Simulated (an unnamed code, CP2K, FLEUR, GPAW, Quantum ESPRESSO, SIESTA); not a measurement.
# Code comparison for a sheet of PtS₂ (3 atoms in the cell)

Self-consistent single point, at a second geometry (lattice scaled in the plane by 0.98). First geometry:

```
PtS2
1.0
    3.43474     0.00000     0.00000
   -1.71737     2.97457     0.00000
    0.00000     0.00000    16.79262
Pt S
1 2
Direct
  0.98364   0.99940   0.49985
  0.33761   0.65825   0.58182
  0.67876   0.34236   0.41833
```

Shared settings, as the unnamed code writes them: kpoints.mp_grid.grid = 8 8 1; scf.occupations.method = gaussian; scf.occupations.width = 0.02 Ry. Potentials and cutoffs stand in the table.

```json
[
 {"code": "CP2K", "model": "PBE, GPW, DZVP-MOLOPT-SR-GTH basis, GTH-PBE potentials (GTH_POTENTIALS)", "ΔF from the first geometry (meV/atom)": "38.3", "largest force (eV/Å)": "1.567", "gap on the mesh (eV)": "1.344", "cutoff": "grid 500 Ry"},
 {"code": "GPAW", "model": "PBE, GPAW PAW datasets PBE (gpaw-data 1.0.1)", "ΔF from the first geometry (meV/atom)": "38.3", "largest force (eV/Å)": "1.494", "gap on the mesh (eV)": "–", "cutoff": "600 eV"},
 {"code": "FLEUR", "model": "PBE, all-electron FLAPW (FLEUR, film geometry), scalar-relativistic valence", "ΔF from the first geometry (meV/atom)": "39.1", "largest force (eV/Å)": "1.510", "gap on the mesh (eV)": "1.284", "cutoff": "Kmax 4.1 1/bohr"},
 {"code": "Quantum ESPRESSO", "model": "PBE, SSSP 1.1.2 efficiency (PBE) pseudopotentials", "ΔF from the first geometry (meV/atom)": "37.0", "largest force (eV/Å)": "1.494", "gap on the mesh (eV)": "1.282", "cutoff": "40 Ry"},
 {"code": "unnamed code", "model": "PBE, default PAW files", "ΔF from the first geometry (meV/atom)": "37.8", "largest force (eV/Å)": "1.496", "gap on the mesh (eV)": "1.286", "cutoff": "default"},
 {"code": "SIESTA", "model": "GGA PBE, numerical atomic orbitals DZP, PseudoDojo PBE standard norm-conserving potentials (rewritten from UPF to PSML)", "ΔF from the first geometry (meV/atom)": "48.5", "largest force (eV/Å)": "1.574", "gap on the mesh (eV)": "1.201", "cutoff": "grid 300 Ry"}
]
```

Size of the force on each atom (eV/Å): Sizes of forces hide their directions.

| code | Pt1 | S2 | S3 |
|---|---|---|---|
| CP2K | 1.567 | 0.830 | 0.813 |
| GPAW | 1.494 | 0.797 | 0.779 |
| FLEUR | 1.510 | 0.812 | 0.792 |
| Quantum ESPRESSO | 1.494 | 0.810 | 0.788 |
| unnamed code | 1.496 | 0.807 | 0.787 |
| SIESTA | 1.574 | 0.846 | 0.861 |

A dash marks a value that a program does not give, or that is left out as unsure.

No gap is tabulated for GPAW: it is not read from that output, or partly filled or unconverged empty levels leave it unsure.

Gaps are read on the mesh.

On the unnamed code's run: spin-orbit coupling is off.

The spread over the programs that give each value: ΔF from the first geometry within 11.5 meV/atom; largest force within 0.080 eV/Å; gap on the mesh within 0.143 eV.

CP2K and SIESTA use small atom-centred bases, whose incompleteness enters pressures, forces and empty levels differently from a plane-wave cutoff. FLEUR treats all electrons, but the usual bases taken here (sphere radii, linearisation, local orbitals, empty states) were not tested for convergence, so the values are no reference for the others. In the force vectors, SIESTA (by 0.450) lies more than 0.08 eV/Å from the median of the plane-wave programs.

The starting cell was generated: these elements placed on a structure prototype, without a prior relaxation; it need not be a known phase or ordering of this composition. Its atoms were displaced at random. For this run, on top of that: lattice scaled in the plane by 0.98.

Keys are those of the unnamed code.
